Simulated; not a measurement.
Take TlBr in the CsCl type structure (space group Pm-3m, No. 221) as the base.

```
CELL_PARAMETERS angstrom
      3.83953     0.00000     0.00000
      0.00000     3.83953     0.00000
      0.00000     0.00000     3.83953
ATOMIC_POSITIONS crystal
  Tl 0.00000 0.00000 0.00000
  Br 0.50000 0.50000 0.50000
```

Cartesian axes are those of the cell as printed.

Calculations: plane-wave PAW DFT at the LDA level (unnamed code 420 eV), no spin-orbit coupling.

Perturbation: the cell is stretched by 2.00 % along z with no lateral relaxation, atoms relaxed at fixed cell.

### Question
Predict the stress tensor and what it implies for the stiffness.

### Answer
Stress of the strained cell less that of the base (GPa, compression positive):
```
  -0.47    0.00    0.00
   0.00   -0.47    0.00
   0.00    0.00   -0.96
```

Then −Δσ_ii/ε with ε = 0.0200 gives secant stiffness values (nonlinear terms included at this strain): C33 ≈ 48 GPa, C13 ≈ 24 GPa and C23 ≈ 24 GPa.

Stability against distortions was not tested.
